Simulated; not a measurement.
Response to strain in Ru

Consider Ru in the hcp (Mg type) structure (space group P6_3/mmc, No. 194; a = 2.676 Å, c = 4.224 Å; relaxed with 0.1 eV smearing). Axes: x lies along a and z along c of the hexagonal cell.

Strains are applied to the cell and any free atomic positions relax; under biaxial strain the out-of-plane vector relaxes too.

Level of theory: LDA/PAW, no spin-orbit coupling.

Candidates:
(a) biaxial strain −1.00 %, plane normal [001], relaxed out of plane
(b) biaxial strain +1.00 %, plane normal [001], relaxed out of plane
(c) biaxial strain +3.00 %, plane normal [001], relaxed out of plane
(d) biaxial strain −2.50 %, plane normal [001], relaxed out of plane

Order them by out-of-plane strain, highest first.

(d) biaxial strain −2.50 %, plane normal [001], relaxed out of plane (+1.38 %), (a) biaxial strain −1.00 %, plane normal [001], relaxed out of plane (+0.55 %), (b) biaxial strain +1.00 %, plane normal [001], relaxed out of plane (-0.55 %), (c) biaxial strain +3.00 %, plane normal [001], relaxed out of plane (-1.66 %)

Whether these cells are dynamically stable was not tested. The final runs are not spin-polarised.
